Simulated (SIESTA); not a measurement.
**Several settings converged on the (100) slab of CdSe (cut from a parent of space group no. 186; 8 atoms in the cell)**

```
CELL_PARAMETERS angstrom
      4.28710     0.00000     0.00000
      0.00000     6.98897     0.00000
      0.00000     0.00000    20.18789
ATOMIC_POSITIONS crystal
  Cd 0.00000 0.00000 0.46935
  Cd 0.00000 0.50000 0.34674
  Se 0.00000 0.37600 0.46935
  Se 0.00000 0.87600 0.34674
  Cd 0.50000 0.00000 0.65326
  Cd 0.50000 0.50000 0.53065
  Se 0.50000 0.37600 0.65326
  Se 0.50000 0.87600 0.53065
```

Base method: GGA PBEsol, numerical atomic orbitals DZP, PseudoDojo PBEsol standard norm-conserving potentials (rewritten from UPF to PSML) in SIESTA.

Base settings: XC.functional = GGA; XC.authors = PBEsol; potentials = PseudoDojo PBEsol standard; PAO.BasisSize = DZP; PAO.EnergyShift = 0.005 Ry; MeshCutoff = 400 Ry; kgrid.MonkhorstPack = 3 2 1; OccupationFunction = FD; ElectronicTemperature = 0.05 eV; MaxSCFIterations = 150.

Core times come from one kind of shared machine, to one figure; runs under 30 s give none.

**The vacuum**

The mesh stays at the base's, so the ladder's end is converged at best in this setting alone.

Only quantities that move along the ladder and can be compared are tabulated; forces are left out, as grid noise moves with the cell.

| vacuum between outermost atoms (Å) | free energy less the last step's (meV/atom) |
|---|---|
| 3.0 | -215.79 |
| 4.0 | -62.94 |
| 5.0 | -15.03 |
| 6.0 | -2.91 |
| 7.0 | -1.23 |
| 8.0 | -0.35 |
| 10.0 | -0.10 |
| 12.0 | 0.25 |
| 14.0 | -0.02 |
| 17.0 | 0.00 |
| 20.0 | -0.09 |
| 25.0 | -0.05 |
| 30.0 | 0.00 |

Smallest vacuum between outermost atoms (Å) that holds the free energy within 5 meV/atom of the last step, with all finer ones: 6.0; the step before is off by 15 meV/atom.

**The k-point mesh**

The core times in this ladder scatter as much as they change, so they don't show what a denser mesh costs.

Only quantities that move along the ladder and can be compared are tabulated.

| kgrid.MonkhorstPack | free energy less the last step's (meV/atom) | largest difference of a force vector from the last step's (eV/Å) | core time / last (rough) |
|---|---|---|---|
| 2 1 1 | -18.75 | 0.286 | 0.7 |
| 2 2 1 | 45.15 | 0.140 | 1 |
| 3 2 1 | 0.13 | 0.052 | 0.7 |
| 4 2 1 | -5.47 | 0.049 | 1 |
| 4 3 1 | 0.11 | 0.016 | 0.9 |
| 5 3 1 | -1.09 | 0.019 | 1 |
| 6 4 1 | -0.50 | 0.014 | 1 |
| 7 4 1 | -0.31 | 0.005 | 0.7 |
| 8 5 1 | -0.21 | 0.003 | 0.8 |
| 9 6 1 | -0.11 | 0.001 | 1 |
| 11 7 1 | 0.01 | 0.002 | 0.8 |
| 12 8 1 | 0.03 | 0.001 | 1 |
| 14 9 1 | 0.01 | 0.000 | 1 |
| 17 11 1 | 0.00 | 0.000 | 1 |
| 20 12 1 | 0.00 | 0.000 | 1 |

Coarsest kgrid.MonkhorstPack that holds the free energy within 2 meV/atom of the last step, with all finer ones: 4 3 1; the step before is off by 5.5 meV/atom.

Coarsest kgrid.MonkhorstPack that holds the forces within 0.01 eV/Å of the last step, with all finer ones: 7 4 1; the step before is off by 0.014 eV/Å.

**The cutoff of the real-space grid**

The mesh stays at the base's, so the ladder's end is converged at best in this setting alone.

Only quantities that move along the ladder and can be compared are tabulated.

| MeshCutoff | free energy less the last step's (meV/atom) | largest difference of a force vector from the last step's (eV/Å) | core time / last (rough) |
|---|---|---|---|
| 200 Ry (204 Ry used) | -16.17 | 0.013 | – |
| 240 Ry (241 Ry used) | -10.50 | 0.004 | 0.3 |
| 280 Ry (293 Ry used) | -5.99 | 0.001 | 0.3 |
| 340 Ry (346 Ry used) | -3.91 | 0.003 | 0.5 |
| 400 Ry (424 Ry used) | -2.25 | 0.001 | 0.4 |
| 480 Ry (494 Ry used) | -1.31 | 0.002 | 0.8 |
| 600 Ry (610 Ry used) | -0.61 | 0.004 | 0.7 |
| 800 Ry (815 Ry used) | 0.00 | 0.000 | 1 |

Coarsest MeshCutoff that holds the forces within 0.01 eV/Å of the last step, with all finer ones: 240 Ry (241 Ry used), at about 0.3 of the last step's time; the step before is off by 0.013 eV/Å.

State of the free energy at the end of the ladder: still drifting one way, by 1.3 meV/atom over the last two steps, so the last step is no safe reference.

On the base run: the starting cell has typed, rounded lattice constants, without a prior relaxation at this level. The slab is cut from that crystal, and its faces are unrelaxed. The cut runs between the closely spaced layers, so each surface atom loses two of its four bonds; the usual cut of this face breaks only one. Its lattice was rescaled by up to half a per cent. Spin polarisation is off, though cut faces can carry moments; the slab shows no gap. Values carry the incompleteness of an atom-centred basis. In the base run, forces exceed 1 eV/Å. Without a gap this mesh is coarse (it stands for a supercell whose shortest in-plane vector is 13 Å).

Left out of this page: 1 run of the series outside the window shown, repeating another row's setting, or not comparable.
